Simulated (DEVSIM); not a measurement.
Device: TiN/SiO2/p-Si capacitor, at 500 K.

```tsv
layer (left to right)	material	thickness (nm)	Na (cm⁻³)
1	SiO2	28.0	-
2	Si	11000	2.7e15
```

Metal gate on the left, work function 4.7 eV. Fixed charge at the semiconductor interface 5.4e11 cm⁻² (in units of +e); no interface traps.

Constants are typed, rounded textbook-type inputs, not results; the design itself was drawn at random and stands for no fabricated device. Values at 300 K; Nc and Nv go as T^1.5, mobilities as T to minus their exponent, the gap by Varshni's rule with the affinity fixed.

```
parameter         SiO2        Si
----------------  ----  --------
gap (eV)             9     1.124
affinity (eV)      0.9      4.05
permittivity       3.9      11.7
Nc (cm⁻³)            -   2.86e19
Nv (cm⁻³)            -    3.1e19
Varshni α (eV/K)     -  0.000473
Varshni β (K)        -       636
```

Model (solved in DEVSIM): 1D Poisson equation in equilibrium, Boltzmann statistics, complete ionisation; no quantum confinement or tunnelling. Metal contacts follow the ideal Schottky-Mott rule: no Fermi-level pinning, no interface dipoles.

Question: Tabulate band edges, carrier densities and field at 1.6 V on the gate.

Answer: Energies count from the Fermi level of the right contact; mesh points crowd at the junctions.

| x (μm) | Ec (eV) | Ev (eV) | n (cm⁻³) | p (cm⁻³) | field (V/cm) |
|---|---|---|---|---|---|
| 0.000 | 2.200 | -6.800 | < 1e2 | < 1e2 | 380000 |
| 0.001852 | 2.271 | -6.729 | < 1e2 | < 1e2 | 380000 |
| 0.006409 | 2.446 | -6.554 | < 1e2 | < 1e2 | 380000 |
| 0.01620 | 2.822 | -6.178 | < 1e2 | < 1e2 | 380000 |
| 0.02537 | 3.175 | -5.825 | < 1e2 | < 1e2 | 380000 |
| 0.02769 | 3.264 | -5.736 | < 1e2 | < 1e2 | 380000 |
| 0.02913 | 0.147 | -0.919 | 2.0e18 | 3.7e10 | 170000 |
| 0.03541 | 0.216 | -0.850 | 4.1e17 | 1.8e11 | 76000 |
| 0.04898 | 0.285 | -0.780 | 8.2e16 | 9.1e11 | 37000 |
| 0.08601 | 0.375 | -0.690 | 1.0e16 | 7.3e12 | 18000 |
| 0.1850 | 0.498 | -0.568 | 5.9e14 | 1.3e14 | 9100 |
| 0.6001 | 0.627 | -0.439 | 3.0e13 | 2.5e15 | 340 |
| 1.559 | 0.630 | -0.435 | 2.7e13 | 2.7e15 | ≈ 0 |
| 4.120 | 0.630 | -0.435 | 2.7e13 | 2.7e15 | ≈ 0 |
| 8.971 | 0.630 | -0.435 | 2.7e13 | 2.7e15 | ≈ 0 |
| 10.26 | 0.630 | -0.435 | 2.7e13 | 2.7e15 | ≈ 0 |
| 10.74 | 0.630 | -0.435 | 2.7e13 | 2.7e15 | ≈ 0 |
| 10.92 | 0.630 | -0.435 | 2.7e13 | 2.7e15 | ≈ 0 |
| 11.00 | 0.630 | -0.435 | 2.7e13 | 2.7e15 | ≈ 0 |
| 11.02 | 0.630 | -0.435 | 2.7e13 | 2.7e15 | ≈ 0 |
| 11.03 | 0.630 | -0.435 | 2.7e13 | 2.7e15 | ≈ 0 |
| 11.03 | 0.630 | -0.435 | 2.7e13 | 2.7e15 | ≈ 0 |
